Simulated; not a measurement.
Al vacancy + 3 H in metastable zinc-blende AlN: one set of geometries, relaxed with PBE, evaluated (PAW, plane waves to 420 eV, 500 eV under r2SCAN) with PBE, r2SCAN.

Details: 64-site cell; 2×2×2 shifted k-points; start: the Al site; 3 H on the vacancy's neighbours; charged states image-corrected; energies good to tenths of an eV; relaxed from one start, so a lower configuration may exist.

| quantity | PBE | r2SCAN |
|---|---|---|
| host gap (eV) | 3.31 | 3.92 |
| ε(+1/0) above the VBM (eV) | 0.33 | 0.67 |
| largest moment on one atom at charge +1 (μB) | 0.50 | 0.57 |
| neutral formation energy against fcc Al, H2 molecule in a box (eV) | 2.26 | 2.53 |

PBE narrows the gap by 0.61 eV against r2SCAN, the highest level run, and puts the levels 0.34 eV lower above the valence-band maximum on average.

The program is a first-principles code.
